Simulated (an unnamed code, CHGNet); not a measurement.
For cubic perovskite CsPbBr3 (cubic high-temperature phase), the machine-learned potential CHGNet-r²SCAN (trained on r²SCAN data) gives:

```
Property                          Result
------------------------------  --------
equilibrium lattice constant a   5.945 Å
elastic constant C11            31.5 GPa
elastic constant C44             1.0 GPa
Voigt–Reuss–Hill shear modulus   3.1 GPa
```

Task: What does r²SCAN (PAW; the unnamed code) give for the same quantities?

Result: 
- lattice constant a: 5.938 Å (falls by 0.1 %)
- elastic constant C11: 50.1 GPa (grows by 59 %)
- elastic constant C44: 4.8 GPa (grows by 380 %)
- Voigt–Reuss–Hill shear modulus: 9.2 GPa (grows by 200 %)

Changes are worked out from the printed values.

Each level is at its own relaxed cell. r²SCAN's lattice constant comes from an equation-of-state fit, and its elastic constants from a separate relaxation with another cutoff and k-mesh, which gave a = 5.945 Å. The 0.1 % change in a is thus no larger than the spread between r²SCAN runs.

Levels without +SOC leave out spin–orbit coupling, which shifts energies and cells of such heavy elements.

Caveats: the relaxation could not lower the start's symmetry, so the cell can be a saddle point above a distorted one (CHGNet-r²SCAN, r²SCAN). The unnamed code's density-functional and Hartree–Fock values are scalar-relativistic unless marked +SOC, with PAW data made under PBE.
